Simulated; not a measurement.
The work function (top / bottom face where they differ) in a series of structures.

Cell A: a slab of composition Al48H2, 50 atoms, rectangular cell of 8.10 × 8.59 Å (69.6 Å²), symmetry Pmm2, 12.9 Å thick under 17 Å of vacuum, in-plane vectors held at the given values, so it may be strained; planes from bottom to top: Al6 × 8 | H2; a model cell; spin state with PBE: run without spin, k-point mesh 5×4×1.
```
Al24H
1.0
    8.10000     0.00000     0.00000
    0.00000     8.59135     0.00000
    0.00000     0.00000    29.52324
Al H
48 2
Direct
  0.25000   0.16674   0.27611
  0.75000   0.16669   0.27614
  0.25000   0.49993   0.27611
  0.75000   0.49998   0.27614
  0.25000   0.83333   0.27612
  0.75000   0.83333   0.27611
  0.00000   0.00000   0.32049
  0.50000   0.00000   0.32049
  0.00002   0.33333   0.32050
  0.49998   0.33333   0.32050
  0.00000   0.66667   0.32049
  0.50000   0.66667   0.32049
  0.25000   0.16667   0.36990
  0.75000   0.16667   0.36992
  0.25000   0.49999   0.36990
  0.75000   0.50000   0.36992
  0.25000   0.83333   0.36992
  0.75000   0.83333   0.36989
  0.99996   0.99999   0.41664
  0.50004   0.99999   0.41664
  0.00003   0.33333   0.41664
  0.49997   0.33333   0.41664
  0.99996   0.66668   0.41664
  0.50004   0.66668   0.41664
  0.25000   0.16668   0.46604
  0.75000   0.16666   0.46606
  0.25000   0.49999   0.46604
  0.75000   0.50001   0.46606
  0.25000   0.83333   0.46604
  0.75000   0.83333   0.46604
  0.00004   0.00001   0.51280
  0.49996   0.00001   0.51280
  0.99999   0.33333   0.51278
  0.50001   0.33333   0.51278
  0.00004   0.66665   0.51280
  0.49996   0.66665   0.51280
  0.25000   0.16664   0.56220
  0.75000   0.16666   0.56220
  0.25000   0.50002   0.56220
  0.75000   0.50000   0.56220
  0.25000   0.83333   0.56226
  0.75000   0.83333   0.56219
  0.99998   0.00001   0.60656
  0.50002   0.00001   0.60656
  0.00001   0.33333   0.60658
  0.49999   0.33333   0.60658
  0.99998   0.66666   0.60656
  0.50002   0.66666   0.60656
  0.25000   0.78962   0.71408
  0.25000   0.87705   0.71408
```

Cell B: a slab of composition Al48H2, 50 atoms, rectangular cell of 8.10 × 8.59 Å (69.6 Å²), symmetry Pmm2, 11.4 Å thick under 16 Å of vacuum, in-plane vectors held at the given values, so it may be strained; planes from bottom to top: Al6 × 8 | H2; a model cell; spin state with PBE: run without spin, k-point mesh 5×4×1.
```
Al24H
1.0
    8.10000     0.00000     0.00000
    0.00000     8.59135     0.00000
    0.00000     0.00000    27.22324
Al H
48 2
Cartesian
  2.03824   1.42979   8.14211
  6.06176   1.42979   8.14211
  2.03824   4.29777   8.14211
  6.06176   4.29777   8.14211
  2.02763   7.15946   8.14239
  6.07237   7.15946   8.14239
  0.00000   0.00479   9.42745
  4.05000  -0.00121   9.44841
  0.00000   2.86378   9.41637
  4.05000   2.86378   9.44726
  0.00000   5.72277   9.42745
  4.05000   5.72877   9.44841
  2.02084   1.43232  10.90249
  6.07916   1.43232  10.90249
  2.02084   4.29525  10.90249
  6.07916   4.29525  10.90249
  2.02338   7.15946  10.89900
  6.07662   7.15946  10.89900
  0.00000  -0.00433  12.27844
  4.05000  -0.00239  12.26875
  0.00000   2.86378  12.26349
  4.05000   2.86378  12.26592
  0.00000   5.73190  12.27844
  4.05000   5.72996  12.26875
  2.04929   1.41917  13.72268
  6.05071   1.41917  13.72268
  2.04929   4.30840  13.72268
  6.05071   4.30840  13.72268
  2.05154   7.15946  13.73910
  6.04846   7.15946  13.73910
  0.00000   0.00374  15.07999
  4.05000  -0.01000  15.12848
  0.00000   2.86378  15.02136
  4.05000   2.86378  15.10534
  0.00000   5.72382  15.07999
  4.05000   5.73757  15.12848
  2.02943   1.43484  16.54967
  6.07057   1.43484  16.54967
  2.02943   4.29272  16.54967
  6.07057   4.29272  16.54967
  1.98734   7.15946  16.59496
  6.11266   7.15946  16.59496
  0.00000   0.08260  17.91790
  4.05000  -0.00335  17.87158
  0.00000   2.86378  17.72403
  4.05000   2.86378  17.87095
  0.00000   5.64496  17.91790
  4.05000   5.73091  17.87158
  0.00000   5.76824  19.51442
  0.00000   8.55067  19.51442
```

Plane-wave PAW calculations with the program, its default PAW set, cutoff 420 eV, 500 eV for r2SCAN. The structures are at rest with PBE+D3(BJ), within the held lattices; other levels are single points on them. Neutral cells; Fermi-Dirac smearing of at most 0.10 eV in the solids, energies taken to zero width. The lattices are those relaxed with PBE+D3(BJ) or held as stated, so at other levels the solids can be strained, which adds to the spread. Larger cells are relaxed from a start prepared with the learned potential CHGNet, on a coarser mesh till forces fall under 0.03 eV/Å, which some starts already meet. Cells are local rest points, mostly with their start's symmetry. No correction for cell size. A dispersion term ran beside these levels; it doesn't touch the electrons. Vacuum level less Fermi level; the slabs are metallic.

What does PBE give for the work function (top / bottom face where they differ) of each cell (eV)?


| cell | PBE |
|---|---|
| A | 4.16 |
| B | 4.63 / 4.11 |

With PBE the top face's value of B exceeds that of A by 0.47 eV.

And at the other levels?


```json
[
 {"cell": "A", "r2SCAN": "4.21 / 4.23"},
 {"cell": "B", "r2SCAN": "4.71 / 4.16"}
]
```

With r2SCAN the top face's value of B exceeds that of A by 0.5 eV.
